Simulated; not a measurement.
Base system: Ti$_{3}$Al (space group P6_3/mmc, No. 194; a = 5.755 Å, c = 4.655 Å). Axes: x lies along a and z along c of the hexagonal cell.

Structures relaxed with Kohn–Sham DFT with the PBE functional, run with PAW and 420 eV plane waves, scalar-relativistic without spin-orbit coupling, earlier PAW set.

Base:

Simulated powder pattern, Cu Kα, λ = 1.54184 Å (kinematic, ideal powder, no thermal factors, no anomalous dispersion; the 14 strongest lines at most, above 2 %, up to 2θ = 90°):

```tsv
2θ (°)	I/Imax (%)	hkl
26.20	6.4	(101)
31.08	2.2	(110)
36.04	25	(200)
38.69	27	(002)
41.08	100	(201)
53.90	14	(202)
64.80	15	(220)
71.65	16	(203)
76.44	2.2	(400)
78.09	17	(222)
79.65	12	(401)
82.98	2.4	(004)
89.14	3.0	(402)
```

After one change:

Simulated powder pattern, Cu Kα, λ = 1.54184 Å (kinematic, ideal powder, no thermal factors, no anomalous dispersion; the 14 strongest lines at most, above 2 %, up to 2θ = 90°):

```json
[
 {"2θ (°)": "36.16", "I/Imax (%)": "23"},
 {"2θ (°)": "36.53", "I/Imax (%)": "13"},
 {"2θ (°)": "38.69", "I/Imax (%)": "40"},
 {"2θ (°)": "41.20", "I/Imax (%)": "100"},
 {"2θ (°)": "41.53", "I/Imax (%)": "47"},
 {"2θ (°)": "53.99", "I/Imax (%)": "13"},
 {"2θ (°)": "54.26", "I/Imax (%)": "7.4"},
 {"2θ (°)": "64.80", "I/Imax (%)": "7.5"},
 {"2θ (°)": "65.52", "I/Imax (%)": "14"},
 {"2θ (°)": "71.73", "I/Imax (%)": "16"},
 {"2θ (°)": "71.96", "I/Imax (%)": "7.8"},
 {"2θ (°)": "78.09", "I/Imax (%)": "8.3"},
 {"2θ (°)": "78.76", "I/Imax (%)": "16"},
 {"2θ (°)": "79.95", "I/Imax (%)": "11"}
]
```

Task: Which change produced these results?
(A) tensor shear ε_xy = +1.30 %
(B) isotropic strain −3.43 %
(C) biaxial strain −2.05 %, plane normal [001], relaxed out of plane
(D) uniaxial strain ε_yy = −1.31 %

Result: D, uniaxial strain ε_yy = −1.31 %. Its volume per atom is 16.47 Å³ against 16.69 Å³, and its space group is Cmcm (No. 63).

No phonon test of stability was made. The final runs are not spin-polarised.
